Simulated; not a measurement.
Band offset of CdS/CdSe (110) on CdSe by the potential line-up, from a (110) superlattice of 9 layers of CdS and 9 of CdSe (both in the zinc blende type), in-plane lattice that of CdSe; the cell holds Cd18S9Se9 (CdS and CdSe held in this type, which need not be the stable form). Offsets are the edge of CdSe less that of CdS.

Levels used, each named beside its values: PBE (plane waves to 420 eV, PAW); HSE06 (plane waves to 420 eV, PAW). Geometries and values that name no level are of the first. Spin–orbit coupling is left out; PBE gaps are too small against experiment. Its k-point mesh 6×4×1, Fermi–Dirac width 0.01 eV. HSE06 ran on meshes of its own (5×3×5); its edges and gaps are taken over the mesh and over extra points off it, mostly where PBE has its edges.

```tsv
quantity (eV)	CdS	CdSe
valence edge over the bulk's mean potential (HSE06)	0.080	-0.226
conduction edge over the same (HSE06)	1.730	1.184
```

In the superlattice the mean electrostatic potential energy in CdSe lies +0.548 eV against that in CdS (PBE).

**Question.** Work out the offsets.

**Answer.** Valence: -0.226 − (0.080) + (+0.548) = +0.242 eV. Conduction: 1.184 − (1.730) + (+0.548) = +0.002 eV.
